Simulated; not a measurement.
The parent structure is ZrS2 in the CdI2 type structure (space group P-3m1, No. 164; a = 3.6743 Å, c = 5.8603 Å; layered, stacked along the Cartesian z axis). Axes: x lies along a and z along c of the hexagonal cell.

Computed with r2SCAN+rVV10, spin-orbit coupling left out.

Strains are applied to the cell and any free atomic positions relax; under stress the whole cell relaxes.

One change was made to it. Results:

| quantity | base | after |
|---|---|---|
| smallest direct gap | 1.81 eV | 2.00 eV |
| gap character | indirect, K–Γ (87 % along) → L | indirect, Γ → L |
| band gap | 1.17 eV | 1.38 eV |

Task: What was done to the base?
A. uniaxial strain ε_xx = +1.92 %
B. uniaxial strain ε_zz = +5.84 %
C. uniaxial stress, 8 GPa compression along z

Result: B, uniaxial strain ε_zz = +5.84 %. For comparison, the band gap in the other runs: uniaxial strain ε_xx = +1.92 % gives 1.21 eV; uniaxial stress, 8 GPa compression along z gives 0.67 eV.

Stability under load was not tested beyond the relaxation. k-point labels follow each cell's own Brillouin zone.
